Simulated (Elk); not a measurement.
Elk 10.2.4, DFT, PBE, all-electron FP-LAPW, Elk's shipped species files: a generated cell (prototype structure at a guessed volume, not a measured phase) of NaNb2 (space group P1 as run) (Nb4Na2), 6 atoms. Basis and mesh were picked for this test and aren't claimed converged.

```yaml
cell: 5.61, 5.61, 5.61 Å; 60, 60, 60°
task: ground state
xctype: 20
swidth: 0.004 Hartree
k mesh (ngridk): 6×6×6
maxscl: 100
rgkmax: 7 (default)
empty states an atom (nempty): 4 (default)
epspot (Hartree): 1e-06 (default)
epsengy (Hartree): 0.0001 (default)
k-points after symmetry: 216
largest_matrix_size: 430
valence_states: 59
```

Settings of this run: mixtype = 0, beta0 = 0.1, tefvit = false; 4 threads, 1 BLAS thread.

```tsv
loop	total energy (Hartree)	RMS change in potential
1	-15601.9213846	-
2	-15605.1544148	0.5417222249
3	-15607.4636208	0.4868042746
4	-15609.0576230	0.4378106077
5	-15610.1204252	0.3939569900
6	-15610.7983457	0.3546157333
7	-15611.1992737	0.3192703931
8	-15611.3997762	0.2874838879
9	-15611.4543845	0.2588786327
10	-15611.4029859	0.2331242636
11	-15611.2756083	0.2099294205
12	-15611.0953175	0.1890357115
13	-15610.8799773	0.1702129797
14	-15610.6433990	0.1532554858
…	…	…
51	-15607.0007418	0.3102257581E-02
52	-15606.9913733	0.2791798143E-02
53	-15606.9829496	0.2512411101E-02
54	-15606.9753767	0.2260985230E-02
55	-15606.9685683	0.2034721866E-02
56	-15606.9624469	0.1831102345E-02
57	-15606.9569430	0.1647860890E-02
58	-15606.9519939	0.1482955872E-02
…	…	…
93	-15606.9088596	0.3698521309E-04
94	-15606.9087497	0.3328197877E-04
95	-15606.9086507	0.2994930183E-04
96	-15606.9085628	0.2695032907E-04
97	-15606.9084825	0.2425163123E-04
98	-15606.9084115	0.2182287088E-04
99	-15606.9083463	0.1963802512E-04
100	-15606.9082875	-
```

The run ended without self-consistency in 100 loops.

### Question
Which change of settings makes this cycle converge?

### Answer
Several could match; the one computed here: mixtype = 1 (47 self-consistent loops), all else kept. The other changes of this size gave: beta0 = 0.3 (not converged). With more settings changed, the fewest of all runs of this system: mixtype = 3 (default), beta0 = not set, mixsdb = 20, broydpm = [0.4, 0.15] (default) (18). Counts are of single runs.
